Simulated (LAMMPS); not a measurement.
Consider a melt made from Al (fcc), 2048 atoms, at 1210 K and 0 GPa, brought to that temperature within a few picoseconds in molecular dynamics.

Level of theory: classical MD, pair style eam/alloy, file Al_zhou.eam.alloy (LAMMPS).

| angle (°) | probability per degree, Al-Al-Al |
|---|---|
| 31.50 | 0.0000 |
| 34.50 | 0.0003 |
| 37.50 | 0.0015 |
| 40.50 | 0.0038 |
| 43.50 | 0.0069 |
| 46.50 | 0.0096 |
| 49.50 | 0.0114 |
| 52.50 | 0.0121 |
| 55.50 | 0.0120 |
| 58.50 | 0.0114 |
| 61.50 | 0.0105 |
| 64.50 | 0.0096 |
| 67.50 | 0.0086 |
| 70.50 | 0.0080 |
| 73.50 | 0.0076 |
| 76.50 | 0.0075 |
| 79.50 | 0.0075 |
| 82.50 | 0.0077 |
| 85.50 | 0.0081 |
| 88.50 | 0.0084 |
| 91.50 | 0.0089 |
| 94.50 | 0.0092 |
| 97.50 | 0.0095 |
| 100.5 | 0.0096 |
| 103.5 | 0.0096 |
| 106.5 | 0.0095 |
| 109.5 | 0.0094 |
| 112.5 | 0.0091 |
| 115.5 | 0.0089 |
| 118.5 | 0.0084 |
| 121.5 | 0.0081 |
| 124.5 | 0.0076 |
| 127.5 | 0.0072 |
| 130.5 | 0.0070 |
| 133.5 | 0.0066 |
| 136.5 | 0.0063 |
| 139.5 | 0.0060 |
| 142.5 | 0.0055 |
| 145.5 | 0.0053 |
| 148.5 | 0.0049 |
| 151.5 | 0.0044 |
| 154.5 | 0.0041 |
| 157.5 | 0.0037 |
| 160.5 | 0.0032 |
| 163.5 | 0.0027 |
| 166.5 | 0.0022 |
| 169.5 | 0.0017 |
| 172.5 | 0.0012 |
| 175.5 | 0.0007 |
| 178.5 | 0.0003 |

The data show:
- state found: liquid
- most common Al-Al-Al angle: at the 3° bin centred on 52.5°, after smoothing over three bins (mean of all 96°)
